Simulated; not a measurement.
Effect of isotropic strain −3.12 % on Mg2Ge

Start from Mg$_{2}$Ge in the anti-fluorite structure (space group Fm-3m, No. 225; a = 6.367 Å).

One thing is altered: an isotropic linear strain of −3.12 %; the atoms relax in the strained cell.

The values are results of an electronic-structure code, r2SCAN, PAW, cutoff 500 eV, no spin-orbit coupling, not measurements. k-mesh 9×9×9 (Γ-centred); smearing 0.05 eV (Fermi–Dirac).

* **Volume per atom**: 19.56 Å³ (base 21.51 Å³)
* **Shortest interatomic distance**: 2.671 Å (base 2.757 Å)
* **Energy relative to the base (free energy F)**: +36 meV/atom
* **Band gap**: 0.36 eV (base 0.44 eV)
* **Gap character**: indirect, Γ → X (base indirect, Γ → X)
* **Smallest direct gap**: 2.26 eV (base 1.67 eV)
* **Mean gap deformation potential ΔEg/Δln V**: +0.9 eV
* **Width of the top valence band**: 2.98 eV (base 2.76 eV)
* **Electron mass**: 0.54 mₑ along k, 0.18 mₑ across (at X) (base 0.53 mₑ along k, 0.19 mₑ across (at X))

Cost of the whole job for the changed cell (relaxation, final SCF and bands): roughly 24 core-seconds.

Masses are band curvatures over ±0.01 Å⁻¹ around the edge. Along k means along the line from Γ to the band edge. Stability against distortions was not tested.
